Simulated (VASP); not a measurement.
## AlN: shear stress against shear

AlN (zinc blende, F-43m, 10.415 Å³/atom and stress up to 0.02 GPa in the relaxed cell, cube axes along x, y and z) under an engineering shear γ in the xy plane. r2SCAN in VASP (plane waves, PAW), 600 eV, 12×12×12 Γ-centred mesh, Gaussian smearing 0.05 eV; ions are relaxed, or left where forces stay under 0.02 eV/Å, within the symmetry of each cell. Stress is positive for a compressed cell.

Here s stands for strain and y for shear stress.

| strain (%) | shear stress (GPa) |
|---|---|
| 0.00 | 0.00 |
| 0.50 | -0.99 |
| 1.00 | -1.98 |
| 1.50 | -2.98 |
| 3.00 | ? |

Using a straight line, estimate the missing y at s = 3.00 from the other rows, showing the fit.

Means: s 0.75000, y -1.487. About the means, the sum of products is -2.4825 and the sum of squares of s is 1.2500; the slope is their ratio. Least squares gives y = 0.002 - 1.9860·s. Residuals (row less fit): -0.002, 0.001, 0.004, -0.003; standard error 0.004 (degrees of freedom: 2). The slope gives the elastic constant C44 = 198.6 ± 0.3 GPa (± standard error of the fit, which holds the terms cut off). At the withheld row, y = 0.002 - 1.9860 × 3.0 = -5.956 GPa. The calculation gives -5.96 GPa, which the fit meets to the printed digits. The row lies outside the fitted rows, so this is an extrapolation. The scatter of the fitted rows lies at the last printed digit.

AlN is here a metastable form; wurtzite is the usual one. Rows are the converged runs of the series near zero and its far end, less any whose ions stayed unrelaxed beside relaxed ones; series whose fitted rows scatter by over a few per cent of the range, as at a crossing or softening among them, aren't shown in this form. Most that stay on the fit to the last digits aren't either.
